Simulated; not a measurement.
(SrTiO3)1/(SrHfO3)8 cubic perovskite (001) superlattice on KTaO3 (SrHfO3 held in this type, which need not be the stable form; untilted and non-polar, as the cell's symmetry holds it, where a distortion can lie lower)

A (001) superlattice of 1 unit cells of SrTiO3 and 8 of SrHfO3 (both in the cubic perovskite type), in-plane lattice that of KTaO3; the cell holds Sr9O27Ti1Hf8 (SrHfO3 held in this type, which need not be the stable form; untilted and non-polar, as the cell's symmetry holds it, where a distortion can lie lower).

Computed with PBE (plane waves to 420 eV, PAW). No spin–orbit coupling; the runs are not spin-polarised; PBE gaps are too small against experiment. Its k-point mesh 6×6×1, Fermi–Dirac width 0.01 eV.

```
Property                                                                                  Result
-------------------------------------------------------------------------  ---------------------
period                                                                                   37.57 Å
in-plane lattice vector                                                                  4.025 Å
strain of bulk SrTiO3 held on this lattice, in plane and along the normal  +2.24 %, then -1.30 %
strain of bulk SrHfO3 held on this lattice, in plane and along the normal  -3.03 %, then +1.45 %
PBE gap of the superlattice over the mesh and listed points off it                       1.89 eV
```

```xyz
45
Lattice="4.0246 0.0000 0.0000 0.0000 4.0246 0.0000 0.0000 0.0000 37.5694" Properties=species:S:1:pos:R:3 pbc="T T T"
Sr     0.0000     0.0000     0.0225
O      2.0123     2.0123    -0.0024
Ti     2.0123     2.0123     1.9363
O      2.0123     0.0000     1.9363
O      0.0000     2.0123     1.9363
Sr     0.0000     0.0000     3.8500
O      2.0123     2.0123     3.8750
Hf     2.0123     2.0123     5.9939
O      2.0123     0.0000     5.9902
O      0.0000     2.0123     5.9902
Sr     0.0000     0.0000     8.0817
O      2.0123     2.0123     8.0902
Hf     2.0123     2.0123    10.1971
O      2.0123     0.0000    10.1964
O      0.0000     2.0123    10.1964
Sr     0.0000     0.0000    12.2989
O      2.0123     2.0123    12.3005
Hf     2.0123     2.0123    14.4060
O      2.0123     0.0000    14.4058
O      0.0000     2.0123    14.4058
Sr     0.0000     0.0000    16.5105
O      2.0123     2.0123    16.5107
Hf     2.0123     2.0123    18.6159
O      2.0123     0.0000    18.6159
O      0.0000     2.0123    18.6159
Sr     0.0000     0.0000    20.7209
O      2.0123     2.0123    20.7209
Hf     2.0123     2.0123    22.8260
O      2.0123     0.0000    22.8260
O      0.0000     2.0123    22.8260
Sr     0.0000     0.0000    24.9314
O      2.0123     2.0123    24.9311
Hf     2.0123     2.0123    27.0358
O      2.0123     0.0000    27.0360
O      0.0000     2.0123    27.0360
Sr     0.0000     0.0000    29.1429
O      2.0123     2.0123    29.1414
Hf     2.0123     2.0123    31.2447
O      2.0123     0.0000    31.2455
O      0.0000     2.0123    31.2455
Sr     0.0000     0.0000    33.3602
O      2.0123     2.0123    33.3516
Hf     2.0123     2.0123    35.4480
O      2.0123     0.0000    35.4516
O      0.0000     2.0123    35.4516
```
